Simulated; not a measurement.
# Fault energy of cubic Pt on sliding a {111} slip plane along <110>

Cell of 9 layers at fixed height, atoms free along the normal alone. Materials are held in the type named, stable or not.

The numbers are results of PBE (plane waves to 420 eV, PAW), not measurements. Scalar-relativistic, without spin–orbit coupling.

| slide (a/2<110>) | γ (mJ/m²) |
|---|---|
| 0.1 | 85 |
| 0.2 | [?] |
| 0.3 | 410 |
| 0.4 | 490 |

### Question
Complete the blanks.

### Answer

- 0.2, γ (mJ/m²): 260
